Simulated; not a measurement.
MgO (I4/mmm), PBEsol, rigid bands: Condition of this run: uniaxial stress zz = 1 GPa (compression positive) (the target of the relaxation). band gap 4.64 eV, N_c = 5.23e18 cm⁻³ and N_v = 2.69e20 cm⁻³ at 300 K, conductivity masses along x (a = (0.00, 2.11, 2.10) Å; b = (2.11, 0.00, 2.10) Å; c = (2.11, 2.11, 0.00) Å) of 0.351 mₑ (electrons) and 2.30 mₑ (holes). Take k_BT = 0.02585 eV.

Problem. What thermal injection velocity √(2k_BT/πm) limits a ballistic channel along the direction named?

Solution. 9.08e6 cm/s for electrons and 3.55e6 cm/s for holes, a ratio of √(m_h/m_e) = 2.56, for dilute carriers.

Problem. Find the intrinsic carrier density and the intrinsic Fermi level.

Solution. n_i = √(N_c N_v) exp(−E_g/2k_BT) = 3.75e19 × exp(−89.74) = 4.0e-20 cm⁻³. The level lies (k_BT/2) ln(N_v/N_c) = 51 meV from mid-gap (positive towards the conduction band). Each 0.1 eV added to the gap lowers n_i by a factor of 6.9.

Problem. A film of it is 2 nm thick, with its normal along the direction named. Estimate the confinement energies in an infinite well.

Solution. ħ²π²/(2m t²) = 0.376 eV·nm²/(m/mₑ × t²) gives 268 meV for electrons and 40.9 meV for holes, so the gap would widen to about 4.95 eV. Finite barriers and nonparabolic bands lower this, and with several valleys or bands the heaviest mass along the normal sets the lowest level, not this average.

Rigid, parabolic bands with the computed gap; masses take one relaxation time for all states. Spin-orbit coupling is left out.
